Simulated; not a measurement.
# GeTe (Fm-3m, No. 225, 2 atoms in the cell; start COD 1539475): properties by level of theory

```json
[
 {"level (code)": "LDA", "lattice parameter a (Å)": "[?]", "cohesive energy (eV/atom)": "[?]"},
 {"level (code)": "PBE-D3(BJ)", "lattice parameter a (Å)": "5.923", "cohesive energy (eV/atom)": "[?]"},
 {"level (code)": "r²SCAN+rVV10", "lattice parameter a (Å)": "5.942", "cohesive energy (eV/atom)": "3.30"}
]
```

### Question
Complete the blanks.

### Answer

- LDA, lattice parameter a (Å): 5.862
- LDA, cohesive energy (eV/atom): 4.02
- PBE-D3(BJ), cohesive energy (eV/atom): 3.53

Caveats: a distance lies near a switch of the dispersion term, which can move the cell (PBE-D3(BJ)); the relaxation could not lower the start's symmetry, so the cell can be a saddle point above a distorted one (LDA, PBE-D3(BJ), r²SCAN+rVV10). The program's density-functional and Hartree–Fock values are scalar-relativistic unless marked +SOC, with PAW data made under PBE.

The computed numbers hold no vibrational or temperature effects.
